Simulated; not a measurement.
Given:

```xyz
2
Lattice="4.6416 0.0000 0.0000 0.0000 4.6416 0.0000 2.3208 2.3208 3.2821" Properties=species:S:1:pos:R:3 pbc="T T T"
Cd     0.0000     0.0000     0.0000
Te     4.6416     2.3208     1.6411
```

Space group of this cell: F-43m, zinc blende. The cell is taken as given.

The numbers are results of r2SCAN (plane waves, PAW), not measurements.

The current runs along the normal of the first two printed vectors; no spin-orbit coupling. Scaled by the factor s: the length along the current (ions clamped). Meshes 10×10×10 and 8×8 across the current in all rows.

| s | mean pressure (GPa) | band gap (eV) |
|---|---|---|
| 0.97 | 1.2 | ? |
| 1.00 | -0.1 | 1.16 |
| 1.03 | -1.2 | 1.03 |

Take the slope of the band gap against ln s from the two given rows, extrapolate to s = 0.97, and say what the run there gives.

Slope = (1.03 − 1.16) / ln 1.03 = -4.40 eV. The line gives 1.16 + (-4.40) × ln 0.97 = 1.29 eV. The run gives 1.19 eV, 0.10 eV under the line, 78 % of the predicted step.
